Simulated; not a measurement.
An input (PBEsol (PAW, spin-orbit coupling left out)):

Input:
```yaml
crystal:
  lattice:
    - [5.3848432542, 0, 0]
    - [2.2678161391, 4.8840092989, 0]
    - [-2.1160256405, -1.350470258, 4.3236765735]
  atoms:
    - { symbol: B, position: [0.4917527038, 0.4917527038, 0.8383472685] }
    - { symbol: B, position: [0.8238550003, 0.5019871593, 0.4839653143] }
    - { symbol: B, position: [0.5019871593, 0.8238550003, 0.4839653143] }
    - { symbol: B, position: [0.1690887096, 0.494096233, 0.5054459714] }
    - { symbol: B, position: [0.494096233, 0.1690887096, 0.5054459714] }
    - { symbol: B, position: [0.3070650292, 0.3070650292, 0.1808507382] }
    - { symbol: B, position: [0.6895858621, 0.6895858621, 0.8119169878] }
    - { symbol: B, position: [0.811838451, 0.3028572419, 0.6950630048] }
    - { symbol: B, position: [0.3028572419, 0.811838451, 0.6950630048] }
    - { symbol: B, position: [0.1825010432, 0.6961964962, 0.2987990038] }
    - { symbol: B, position: [0.6961964962, 0.1825010432, 0.2987990038] }
    - { symbol: B, position: [0.0003969758, 0.0003969758, 0.9878799571] }
    - { symbol: C, position: [0.5033214307, 0.5033214307, 0.1756477308] }
    - { symbol: C, position: [0.1256189388, 0.1256189388, 0.8813214131] }
    - { symbol: C, position: [0.8784887254, 0.8784887254, 0.1035693159] }
basis: { ecutwfc: 420, ecutrho_ratio: 4, xc_grid: 2, fft_grid_basis: typed }
kpoints: { mp_grid: { grid: [6, 6, 6] } }
hamiltonian:
  xc: pbesol
  dispersion: none
  pseudopotentials: { kind: paw }
scf: { occupations: { method: fermi_dirac, width: 0.05 } }
relax: { f_tol: 0.005, max_steps: 50, cell: { stress_tol: 0.01, fix: [a, b, gamma] } }
output: { forces: true, stress: true }
checkpoint: { write: state.ck, write_every: 1000 }
```

### Question
Which symmetry and how many k-points will the program report, and about how many plane waves at Γ?

### Answer
Space group Cm (ITA 8) with 2 operations, k-points 68 of 216, and 2215 plane waves at Γ.

### Question
And the final pressure?

### Answer
-13.42 GPa (compression positive).

The cells carry an imposed strain or load. No phonon test of stability was made. The cell was made from B₄C (space group Cm, No. 8; a cell from a computed database, its experimental status unchecked) by this change: biaxial strain +3.84 %, plane normal [001], relaxed out of plane.
